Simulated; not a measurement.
Si under load (space group Fd-3m), PBE with spin-orbit coupling, rigid bands. Condition of this run: hydrostatic pressure of 1.8 GPa (compression positive) (the target of the relaxation). Band gap 0.53 eV, N_c = 3.10e19 cm⁻³ and N_v = 2.22e19 cm⁻³ at 300 K, conductivity masses of 0.287 mₑ (electrons) and 0.361 mₑ (holes). Take k_BT = 0.02585 eV.

Problem. What built-in voltage has an abrupt junction with N_A = 1e17 and N_D = 1e18 cm⁻³, all dopants ionised?

Solution. V_bi = E_g/e − (k_BT/e) ln(N_c N_v/(N_A N_D)) = 0.53 − 0.02585 × 8.84 = 0.30 V, for the computed gap.

Problem. Find the intrinsic carrier density and the intrinsic Fermi level.

Solution. n_i = √(N_c N_v) exp(−E_g/2k_BT) = 2.62e19 × exp(−10.25) = 9.3e14 cm⁻³. The level lies (k_BT/2) ln(N_v/N_c) = -4 meV from mid-gap (positive towards the conduction band). Each 0.1 eV added to the gap lowers n_i by a factor of 6.9.

Problem. A film of it is 8 nm thick. Estimate the confinement energies in an infinite well.

Solution. ħ²π²/(2m t²) = 0.376 eV·nm²/(m/mₑ × t²) gives 20.5 meV for electrons and 16.3 meV for holes, so the gap would widen to about 0.57 eV. Finite barriers and nonparabolic bands lower this, and with several valleys or bands the heaviest mass along the normal sets the lowest level, not this average.

Rigid bands with the computed gap; masses take one relaxation time for all states. Geometry: cell and atoms relaxed with PBEsol.
